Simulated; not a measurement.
# Energy from pressure between two volumes: HfO₂ (I4mm, 3 atoms in the cell)

```yaml
crystal:
  lattice:
    - [0.00000, 2.53238, 2.53238]
    - [2.53238, 0.00000, 2.53238]
    - [2.53238, 2.53238, 0.00000]
  atoms:
    - { symbol: Hf, position: [0.00987, 0.00987, 0.99013] }
    - { symbol: O, position: [0.25000, 0.25000, 0.25000] }
    - { symbol: O, position: [0.75000, 0.75000, 0.75000] }
```

Computed with PBE (plane waves, PAW).

Settings: basis.ecutwfc = 74.2 Ry; kpoints.mp_grid.grid = 8 8 8; hamiltonian.xc = pbe; hamiltonian.pseudopotentials = {kind: paw} (the program's default PAW files); scf.occupations.method = fermi_dirac; scf.occupations.width = 0.0015 Ry. This cutoff ends a ladder whose last two steps agree within 1 meV/atom.

The second cell is the first with its lattice scaled by 0.98, at the same fractional positions.

The starting cell has typed, rounded lattice constants, without a prior relaxation at this level. Its lattice was rescaled by up to half a per cent. One atom was moved a little off its site on purpose. The program's pressure includes its estimate of the finite-basis (Pulay) stress.

| cell | volume (Å³/atom) | pressure (GPa) | F less the first cell's (meV/atom) |
|---|---|---|---|
| first | 10.8267 | 5.15 | 0.00 |
| second | 10.1900 | 23.54 | ? |

**Question.** Estimate the energy of the second cell from the pressures, and the bulk modulus between the two volumes.

**Answer.** With P = −dF/dV, the trapezoid gives ΔF ≈ −(P₁ + P₂)/2 · ΔV = −(14.345 GPa) · (-0.6367 Å³) = 57.01 meV/atom (1 eV/Å³ = 160.22 GPa). The modulus at fixed fractional positions is B = −ΔP/Δln V = 303 GPa, a mean over the interval; zero pressure lies outside it, so this is not the modulus at equilibrium. P(V) is curved, so the trapezoid lies high by about |ΔV|³·B·(1 + B′)/(12·V̄²) = 1.84 meV/atom for an assumed B′ = 4, which leaves 55.17 meV/atom. The runs gave 55.16 meV/atom, a miss of 0.01 meV/atom. Cases were kept where this miss is small, so the page shows the method and is no test of it.

Left out of this page: 15 runs of the series outside the window shown, repeating another row's setting, or not comparable.

Keys are those of the program.
